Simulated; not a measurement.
Base system: Li$_{2}$Se in the anti-fluorite structure (space group Fm-3m, No. 225; a = 6.006 Å). Axes: x, y, z lie along the cube axes.

Method: DFT with PBE, PAW potentials and a 420 eV plane-wave cutoff, without spin-orbit coupling.

Perturbation: tensor shear ε_xy = +1.43 % (engineering shear γ = 0.0286); the atoms relax in the strained cell.

Question: Predict the stress tensor and what it implies for the stiffness.

Answer: Stress of the strained cell less that of the base (GPa, compression positive):
```
   0.02   -0.79    0.00
  -0.79    0.02    0.00
   0.00    0.00    0.02
```

Then −Δσ/γ with γ = 2ε = 0.0286 gives secant stiffness values (nonlinear terms included at this strain): C66 ≈ 28 GPa.

No phonon test of stability was made.
